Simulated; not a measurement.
ZrS2 (P-3m1), PBE+D3BJ with spin-orbit coupling, rigid bands run with an electronic-structure code. Condition of this run: functional PBE, cell relaxed with it. Band gap 0.65 eV, N_c = 6.41e19 cm⁻³ and N_v = 4.90e19 cm⁻³ at 300 K, conductivity masses along y (a = (3.63, 0.00, 0.00) Å; b = (-1.82, 3.15, 0.00) Å; c = (0.00, 0.00, 5.72) Å) of 0.500 mₑ (electrons) and 2.54 mₑ (holes). Take k_BT = 0.02585 eV.

Problem. A film of it is 8 nm thick, with its normal along the direction named. Estimate the confinement energies in an infinite well.

Solution. ħ²π²/(2m t²) = 0.376 eV·nm²/(m/mₑ × t²) gives 11.8 meV for electrons and 2.31 meV for holes, so the gap would widen to about 0.66 eV. Finite barriers and nonparabolic bands lower this, and with several valleys or bands the heaviest mass along the normal sets the lowest level, not this average.

Problem. What thermal injection velocity √(2k_BT/πm) limits a ballistic channel along the direction named?

Solution. 7.61e6 cm/s for electrons and 3.38e6 cm/s for holes, a ratio of √(m_h/m_e) = 2.25, for dilute carriers.

Problem. What built-in voltage has an abrupt junction with N_A = 1e17 and N_D = 1e17 cm⁻³, all dopants ionised?

Solution. V_bi = E_g/e − (k_BT/e) ln(N_c N_v/(N_A N_D)) = 0.65 − 0.02585 × 12.66 = 0.32 V, for the computed gap.

Rigid bands with the computed gap; masses take one relaxation time for all states. Geometry: cell and atoms relaxed with PBE+D3(BJ).

Computed structure with no diffraction record at hand here (it may be known, metastable or hypothetical): ZrS2 (P-3m1).
